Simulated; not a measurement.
Consider Bi2Te3 in the Bi2Te3 type structure (space group R-3m, No. 166; a = 4.315 Å, c = 29.619 Å (hexagonal axes)).

All numbers come from Kohn–Sham DFT with the PBEsol-D3(BJ) functional, run with PAW and 420 eV plane waves, without spin-orbit coupling.

For the base:

| Property | Value |
|---|---|
| Shortest interatomic distance | 3.035 Å |
| Band gap | 0.18 eV |

One thing is altered: full substitution Bi → Sb, then cell and atoms are relaxed.

What does the calculation give for the shortest interatomic distance and band gap after the change?

The shortest interatomic distance falls by 0.061 Å, from 3.035 Å to 2.974 Å; the band gap becomes zero (base: 0.18 eV).

With Bi, Sb and Te present, leaving out spin-orbit coupling can change the band edges. Stability against distortions was not tested. All final runs are without spin polarisation. Gaps under 0.05 eV, about the width of the smearing, are given as zero. A zero or small gap of Sb2Te3 and Bi2Te3 can be the functional's error rather than a property of the material.
